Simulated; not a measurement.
**GaN, response to strain**

Start from GaN in the wurtzite structure (space group P6_3mc, No. 186; a = 3.219 Å, c = 5.244 Å). Axes: x lies along a and z along c of the hexagonal cell.

Strains are applied to the cell and any free atomic positions relax; under biaxial strain the out-of-plane vector relaxes too.

Levels (PAW, earlier PAW set): PBE (420 eV, scalar-relativistic without spin-orbit coupling); r2SCAN (500 eV, no spin-orbit coupling).

The base cell above is that of PBE; each level relaxes its own structures.

```tsv
case	band gap, PBE	band gap, r2SCAN
biaxial strain −2.25 %, plane normal [001], relaxed out of plane	1.79 eV	2.43 eV
isotropic strain +2.28 %	1.26 eV	1.88 eV
uniaxial strain ε_xx = −4.99 %	1.74 eV	2.38 eV
uniaxial strain ε_yy = +0.16 %	1.70 eV	___
tensor shear ε_yz = −2.06 %	1.60 eV	___
```

**Question.** What belongs in the blanks?

**Answer.** 
- uniaxial strain ε_yy = +0.16 %, band gap, r2SCAN: 2.34 eV
- tensor shear ε_yz = −2.06 %, band gap, r2SCAN: 2.24 eV

PBE lies below r2SCAN in every row, by 0.62 eV to 0.64 eV. They put the cases in the same order.

Stability against distortions was not tested.
